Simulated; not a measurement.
A 107-atom cell of Al vacancy + Ag on the Al site in fcc Al, charge 0, off equilibrium (a step of a relaxation). Level of theory: PBE, PAW (plane waves to 420 eV). 4×4×4 shifted k-points, no spin polarisation. The relaxation began from host sites. No random moves were made, so the site's symmetry is held.

```
107
Lattice="12.126 0.000 0.000 0.000 12.126 0.000 0.000 0.000 12.126" Properties=species:S:1:pos:R:3 pbc="T T T"
Ag     0.000     2.021     2.021
Al     2.021     0.000     2.021
Al     2.021     2.021     0.000
Al     0.000     0.000     4.042
Al     0.000     2.021     6.063
Al     2.021     0.000     6.063
Al     2.021     2.021     4.042
Al     0.000     0.000     8.084
Al     0.000     2.021    10.105
Al     2.021     0.000    10.105
Al     2.021     2.021     8.084
Al     0.000     4.042     0.000
Al     0.000     6.063     2.021
Al     2.021     4.042     2.021
Al     2.021     6.063     0.000
Al     0.000     4.042     4.042
Al     0.000     6.063     6.063
Al     2.021     4.042     6.063
Al     2.021     6.063     4.042
Al     0.000     4.042     8.084
Al     0.000     6.063    10.105
Al     2.021     4.042    10.105
Al     2.021     6.063     8.084
Al     0.000     8.084     0.000
Al     0.000    10.105     2.021
Al     2.021     8.084     2.021
Al     2.021    10.105     0.000
Al     0.000     8.084     4.042
Al     0.000    10.105     6.063
Al     2.021     8.084     6.063
Al     2.021    10.105     4.042
Al     0.000     8.084     8.084
Al     0.000    10.105    10.105
Al     2.021     8.084    10.105
Al     2.021    10.105     8.084
Al     4.042     0.000     0.000
Al     4.042     2.021     2.021
Al     6.063     0.000     2.021
Al     6.063     2.021     0.000
Al     4.042     0.000     4.042
Al     4.042     2.021     6.063
Al     6.063     0.000     6.063
Al     6.063     2.021     4.042
Al     4.042     0.000     8.084
Al     4.042     2.021    10.105
Al     6.063     0.000    10.105
Al     6.063     2.021     8.084
Al     4.042     4.042     0.000
Al     4.042     6.063     2.021
Al     6.063     4.042     2.021
Al     6.063     6.063     0.000
Al     4.042     4.042     4.042
Al     4.042     6.063     6.063
Al     6.063     4.042     6.063
Al     6.063     6.063     4.042
Al     4.042     4.042     8.084
Al     4.042     6.063    10.105
Al     6.063     4.042    10.105
Al     6.063     6.063     8.084
Al     4.042     8.084     0.000
Al     4.042    10.105     2.021
Al     6.063     8.084     2.021
Al     6.063    10.105     0.000
Al     4.042     8.084     4.042
Al     4.042    10.105     6.063
Al     6.063     8.084     6.063
Al     6.063    10.105     4.042
Al     4.042     8.084     8.084
Al     4.042    10.105    10.105
Al     6.063     8.084    10.105
Al     6.063    10.105     8.084
Al     8.084     0.000     0.000
Al     8.084     2.021     2.021
Al    10.105     0.000     2.021
Al    10.105     2.021     0.000
Al     8.084     0.000     4.042
Al     8.084     2.021     6.063
Al    10.105     0.000     6.063
Al    10.105     2.021     4.042
Al     8.084     0.000     8.084
Al     8.084     2.021    10.105
Al    10.105     0.000    10.105
Al    10.105     2.021     8.084
Al     8.084     4.042     0.000
Al     8.084     6.063     2.021
Al    10.105     4.042     2.021
Al    10.105     6.063     0.000
Al     8.084     4.042     4.042
Al     8.084     6.063     6.063
Al    10.105     4.042     6.063
Al    10.105     6.063     4.042
Al     8.084     4.042     8.084
Al     8.084     6.063    10.105
Al    10.105     4.042    10.105
Al    10.105     6.063     8.084
Al     8.084     8.084     0.000
Al     8.084    10.105     2.021
Al    10.105     8.084     2.021
Al    10.105    10.105     0.000
Al     8.084     8.084     4.042
Al     8.084    10.105     6.063
Al    10.105     8.084     6.063
Al    10.105    10.105     4.042
Al     8.084     8.084     8.084
Al     8.084    10.105    10.105
Al    10.105     8.084    10.105
Al    10.105    10.105     8.084
```

Question: Which atoms (counted from 1) feel the largest forces, and how much energy is released by the end of this relaxation?

Answer: 
| atom | Fx | Fy | Fz | size (eV/Å) |
|---|---|---|---|---|
| Al10 | -0.17 | 0.01 | 0.19 | 0.25 |
| Al27 | -0.17 | 0.19 | 0.01 | 0.25 |
| Al99 | 0.17 | 0.19 | 0.01 | 0.25 |
| Al82 | 0.17 | 0.01 | 0.19 | 0.25 |
| Al33 | 0.00 | 0.17 | 0.17 | 0.23 |
| Ag1 | 0.00 | -0.17 | -0.17 | 0.23 |
| Al2 | -0.14 | -0.04 | -0.17 | 0.22 |
| Al3 | -0.14 | -0.17 | -0.04 | 0.22 |
| Al75 | 0.14 | -0.17 | -0.04 | 0.22 |
| Al74 | 0.14 | -0.04 | -0.17 | 0.22 |
| Al25 | 0.00 | 0.14 | -0.16 | 0.21 |
| Al9 | 0.00 | -0.16 | 0.14 | 0.21 |
Relaxation lowers the energy by 0.089 eV.
